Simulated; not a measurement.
## Unnamed-code run on SrAg₂Ge₂ (I4/mmm, 5 atoms in the cell): self-consistent single point

Method: PBEsol, harder PAW files (source: dft) made with PBE (plane waves; the unnamed code).

This input was run:

Unnamed-code input:
```yaml
# Sr(AgGe)2
crystal:
  lattice:
    - [-2.231195, 2.231195, 5.397660]
    - [2.231195, -2.231195, 5.397660]
    - [2.231195, 2.231195, -5.397660]
  atoms:
    - { symbol: Sr, position: [0.000000, 0.000000, 0.000000] }
    - { symbol: Ag, position: [0.750000, 0.250000, 0.500000] }
    - { symbol: Ag, position: [0.250000, 0.750000, 0.500000] }
    - { symbol: Ge, position: [0.613060, 0.613060, 0.000000] }
    - { symbol: Ge, position: [0.386940, 0.386940, 0.000000] }
basis:
  ecutwfc: 820.0
kpoints:
  mp_grid:
    grid: [10, 10, 10]
hamiltonian:
  xc: pbesol
  pseudopotentials:
    kind: paw
    source: dft
scf:
  occupations:
    method: methfessel_paxton
    width: 0.136
output:
  forces: true
  eigenvalues: true
  stress: true
```

Output, abridged:

```
WARN dft: RAYON_NUM_THREADS=1 ignored (pool sized by the plan → 1); use --threads N
Pseudopotentials: kind: paw
Pseudopotential: Sr, paw, valence charge 10
Pseudopotential: Ag, paw, valence charge 19
Pseudopotential: Ge, paw, valence charge 14
Crystal: 5 atoms, lattice volume = 107.483 Å³
Basis set: ecut = 820 eV, 5761 PW (Γ), exchange–correlation on 120×120×120 points (8 copies of the dense FFT grid, shifted against one another)
Bands: 46, of which v1, the nominal top of the filled ones, is band 38 counted from 1 (37 counted from 0)
Symmetry: 16 space group operations
Space group: I4/mmm (ITA 139), of the structure as read, at distance tolerance 4.8e-5 Å
k-points: 102 of 1000
PAW frozen core: Sr, regenerated for the run's functional, and the local potential with it
PAW frozen core: Ag, regenerated for the run's functional, and the local potential with it
PAW frozen core: Ge, regenerated for the run's functional, and the local potential with it
Initial density: superposition of atomic densities (chi_scale 0.1, normalization cell, long waves kept (reshape's long-wave potential 0.00 eV rms))
Initial wavefunctions: pseudopotential atomic-orbital guess
Eigensolver: davidson
Functional: x = pbesol(κ = 0.804, μ = 0.12345679012345678), c = pbesol(β = 0.046)
SCF iter   1: F=—  HF=-27086.035623 eV  |F-HF|=—  |Δ(HF+E_count)|=         —  Δρ=9.47e-2  dr2=1.94e1  ethr=3.10e-3  ⟨swp⟩=8.9  Hψ=24805  notcnv=0
all-band conjugate gradients solve this SCF's bands
preconditioner: auto → Kerker (q_TF=auto, 2.575 Å⁻¹)
SCF iter   2: F=—  HF=-27083.217360 eV  |F-HF|=—  |Δ(HF+E_count)|=    2.82e0  S|Δr|=    0.00e0  Δρ=4.22e-2  dr2=5.13e0  ethr=3.10e-3  ⟨swp⟩=3.1  Hψ=10889  notcnv=0  defer=229
SCF iter   3: F=—  HF=-27082.189534 eV  |F-HF|=—  |Δ(HF+E_count)|=    1.03e0  S|Δr|=    0.00e0  Δρ=1.75e-2  dr2=1.12e0  ethr=3.10e-3  ⟨swp⟩=3.4  Hψ=6534  notcnv=0  defer=235
SCF iter   4: F=—  HF=-27081.910875 eV  |F-HF|=—  |Δ(HF+E_count)|=   2.79e-1  S|Δr|=    0.00e0  Δρ=4.54e-3  dr2=7.16e-2  ethr=1.47e-3  ⟨swp⟩=3.8  Hψ=6988  notcnv=0  defer=233
SCF iter   5: F=—  HF=-27081.890879 eV  |F-HF|=—  |Δ(HF+E_count)|=   2.00e-2  S|Δr|=    0.00e0  Δρ=2.20e-3  dr2=6.74e-3  ethr=9.42e-5  ⟨swp⟩=2.8  Hψ=8809  notcnv=0  defer=231
SCF iter   6: F=—  HF=-27081.887455 eV  |F-HF|=—  |Δ(HF+E_count)|=   3.42e-3  S|Δr|=    0.00e0  Δρ=9.03e-4  dr2=1.10e-3  ethr=8.87e-6  ⟨swp⟩=2.3  Hψ=8330  notcnv=0  defer=231
SCF iter   7: F=—  HF=-27081.887378 eV  |F-HF|=—  |Δ(HF+E_count)|=   7.63e-5  S|Δr|=    0.00e0  Δρ=2.04e-4  dr2=1.31e-4  ethr=1.44e-6  ⟨swp⟩=2.9  Hψ=8218  notcnv=0  defer=231
SCF iter   8: F=—  HF=-27081.887345 eV  |F-HF|=—  |Δ(HF+E_count)|=   3.28e-5  S|Δr|=    0.00e0  Δρ=5.37e-5  dr2=5.10e-6  ethr=1.73e-7  ⟨swp⟩=2.2  Hψ=6790  notcnv=0  defer=231
SCF iter   9: F=—  HF=-27081.887381 eV  |F-HF|=—  |Δ(HF+E_count)|=   3.51e-5  S|Δr|=    0.00e0  Δρ=8.88e-6  dr2=1.04e-7  ethr=6.71e-9  ⟨swp⟩=2.5  Hψ=8165  notcnv=0  defer=231
SCF iter  10: F=-27081.887381 eV  HF=-27081.887381 eV  |F-HF|=1.14e-8  |Δ(HF+E_count)|=   3.18e-9  S|Δr|=    0.00e0  Δρ=3.67e-6  dr2=2.25e-8  ethr=1.32e-10  ⟨swp⟩=16.3  Hψ=30722  notcnv=0
SCF 1 converged in 10 iterations: F = -27081.887381 eV  dr2 = 2.25e-8
SCF converged after 10 iterations
Stability not checked (fill_not_monotonic)
Free energy (F): -27081.887381 eV
Harris-Foulkes:  -27081.887381 eV  (|F-HF|=1.14e-8)
Internal energy: -27081.887459 eV  (E = F + TS)
E sigma→0 (E₀):  -27081.887400 eV
Entropy (-TS):   0.000078 eV (0.016 meV/atom)
Fermi energy:    12.884058 eV
--- Per-component energies (eV) ---
  E_band       = -861.677624
  E_kinetic    = 2272.088546
  E_local      = -9173.829730  (includes V_loc(G=0)·N_el)
  E_nonlocal   = -1826.113631
  E_hartree    = 3690.111407
  E_xc         = -868.266974
  E_vxc        = -829.614458  (∫ρ·V_xc dr)
  E_paw        = -12760.650458  (= ΣΔE_a)
  E_vpaw       = 1315.559782  (= ΣTr[D̂ρ^β])
  E_aug_tail   = -0.000307  (compensation charges beyond the density's cutoff)
  E_ewald      = -8417.841287
  E_core_change = 2.614974  (= ΣΔE_core)
  E_smearing   = 0.000078  (= −TS)
  E_closure    = -0.000000  (closes the sum)
  Σ components = -27081.887381   (vs F -27081.887381, Δ=0.00e0)
--- Forces (eV/Å), atoms counted from 1 ---
  atom   1  Sr    -0.00000000    -0.00000000    -0.00000000
  atom   2  Ag     0.00000000     0.00000000     0.00000000
  atom   3  Ag    -0.00000000     0.00000000    -0.00000000
  atom   4  Ge    -0.00000000     0.00000000     0.33884285
  atom   5  Ge     0.00000000     0.00000000    -0.33884285
  max |Σ_I F_I| component: 6.94e-17 eV/Å
--- Stress (GPa, compression-positive) ---
       -2.331858      -0.000000       0.000000
       -0.000000      -2.331858      -0.000000
        0.000000      -0.000000      -1.785224
  P = ⅓ Tr σ = -2.1496 GPa (-21.496 kbar)
  The stress holds the Pulay correction. Without it, at fixed plane waves, as pw.x and ABINIT print it: P = -2.1513 GPa
--- Band table (eV; the first three rows and the last of 102) ---
  k-point 0: bands = ["-79.3559", "-79.3529", "-42.8441", "-42.8392", "-42.8325", "-42.8325", "-42.8053", "-42.8053", "-22.1323", "-11.5006", "-11.4095", "-11.4095", "-11.3450", "-11.3403", "-11.3342", "-11.3266", "-11.3158", "-11.3158", "-11.2610", [...]
  k-point 1: bands = ["-79.3558", "-79.3531", "-42.8439", "-42.8394", "-42.8327", "-42.8297", "-42.8082", "-42.8051", "-22.1317", "-11.5005", "-11.4097", "-11.4096", "-11.3448", "-11.3404", "-11.3339", "-11.3268", "-11.3160", "-11.3158", "-11.2609", [...]
  k-point 2: bands = ["-79.3554", "-79.3535", "-42.8433", "-42.8400", "-42.8334", "-42.8223", "-42.8156", "-42.8045", "-22.1301", "-11.5004", "-11.4102", "-11.4098", "-11.3444", "-11.3405", "-11.3333", "-11.3272", "-11.3164", "-11.3156", "-11.2605", [...]
  k-point 101: bands = ["-79.3559", "-79.3529", "-42.8442", "-42.8392", "-42.8325", "-42.8325", "-42.8053", "-42.8053", "-22.1321", "-11.5009", "-11.4104", "-11.4104", "-11.3464", "-11.3388", "-11.3328", "-11.3281", "-11.3150", "-11.3150", [...]
```

The run converged in 10 iterations.

The starting cell comes from a database of computed structures (which also holds hypothetical and non-ambient phases and stackings), without a prior relaxation at this level. The unnamed code's pressure includes its estimate of the finite-basis (Pulay) stress.

Cost on one core of a shared machine: roughly 2 min.
